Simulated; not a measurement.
The reference is ZnInGaO$_{4}$ (space group R3m, No. 160; a = 3.356 Å, c = 26.111 Å (hexagonal axes)), an ordered model with Ga and Zn in separate layers; in the real crystal they share their sites at random.

All numbers come from PBE (PAW, without spin-orbit coupling).

For the base:

- Gap between the host's bands: 1.11 eV

The change: electron doping at 1.0×10^22 cm⁻³ (0.849 per cell), with a uniform compensating background at fixed cell and a 300 K Fermi–Dirac width.

Problem. Predict the new gap between the host's bands and largest internal atomic displacement.

Solution. The gap between the host's bands falls by 0.16 eV (1.11 eV → 0.95 eV); the largest internal atomic displacement amounts to 0.043 Å.

Charged cell with a jellium background: band edges are those of the host's band count, energies are not comparable with the neutral cell, and many-body gap narrowing is missing. No phonon test of stability was made.
